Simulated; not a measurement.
Start from NbN in the rock salt structure (space group Fm-3m, No. 225).

```
NbN
1.0
    0.00000     2.20563     2.20563
    2.20563     0.00000     2.20563
    2.20563     2.20563     0.00000
N Nb
1 1
Cartesian
  0.00000   0.00000   0.00000
  2.20563   2.20563   2.20563
```

Calculations: r2SCAN (PAW, no spin-orbit coupling).

For the base:

| Property | Result |
|---|---|
| Lattice parameter a | 4.411 Å |

One thing is altered: every Nb is replaced by Zr, then cell and atoms are relaxed.

**Question.** What does the calculation give for the lattice parameter a after the change?

**Answer.** The lattice parameter a goes up by 0.175 Å, from 4.411 Å to 4.586 Å.

Whether these cells are dynamically stable was not tested. The final runs are not spin-polarised. An odd electron count without spin: ZrN.
